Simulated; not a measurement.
## Au: energy against volume

Au (fcc, Fm-3m, 17.970 Å³/atom and stress up to 0.01 GPa in the relaxed cell, cube axes along x, y and z) under an equal strain ε along all three axes. PBE in a plane-wave DFT program (PAW, default set), 420 eV, 27×27×27 Γ-centred mesh, Fermi-Dirac smearing 0.10 eV. Against the start cell, which lies near the measured one, the relaxed cell differs by 5.8 % in volume; the values below rest on it.

Here V stands for volume and E for E less E0.

```
volume (Å³/atom)  E less E0 (meV/atom)  pressure (GPa)
----------------  --------------------  --------------
16.4011                              ?               ?
16.9136                          30.94           10.13
17.1738                          16.92            7.24
17.4366                           7.30            4.60
17.7022                           1.75            2.19
17.9704                           0.00            0.00
18.2413                           1.77           -2.00
18.5149                           6.80           -3.81
18.7912                          14.86           -5.45
19.0703                          25.71           -6.93
```

Taking the third-order Birch-Murnaghan form, a cubic in V^(-2/3) for E over the 9 complete rows: With u = V^(-2/3) - 0.146, the rows have u = 0.005767, 0.004230, 0.002716, 0.001225, -0.000243, -0.001690, -0.003115, -0.004519, -0.005903. Least squares gives E = 0.041 + 367.8·u + 832516·u² + 5677310·u³. Residuals (row less fit): 0.001, -0.003, 0.005, -0.001, -0.001, 0.000, -0.002, 0.004, -0.001; standard error 0.003 (degrees of freedom: 5). Its minimum lies at u = -0.000221, so V0 = (0.145779)^(-3/2) = 17.97. There d²E/du² = 1657000 and d³E/du³ = 3.406e7, so B0 = (4/9) × 17.97^(-7/3) × 1657000 × 0.160218 = 140 GPa (the last factor turns the table's units into GPa), and B0' = 4 + (2/3) × 0.145779 × (3.406e7)/1657000 = 6.0. B0' rests on the cubic coefficient alone and has a standard error of 0.1 from these residuals.

Question: Predict the withheld E at V = 16.4011 from the fit, and compare with the calculation.

Answer: u = 0.008912, so E = 0.041 + 367.8 × 0.008912 + 832516 × 0.008912² + 5677310 × 0.008912³ = 73.459 meV/atom. The calculation gives 73.41 meV/atom, 0.049 meV/atom below the prediction (0.1 % of the range of E in the table). The row lies outside the fitted rows, so this is an extrapolation. The scatter of the fitted rows lies at the last printed digit.

In a metal these values are sensitive to mesh and smearing; energies are taken to zero smearing, stresses follow the free energy. Spin-orbit coupling is left out, which can shift these values for the heavy elements here. Other structures, which can take over under pressure, weren't tried. The same form fitted to the pressure column gives B0' = 6.0; series where the two differ by over 0.4 aren't shown. Rows are the converged runs of the series near zero and its far end, less any whose ions stayed unrelaxed beside relaxed ones; series whose fitted rows scatter by over a few per cent of the range, as at a crossing or softening among them, aren't shown in this form.
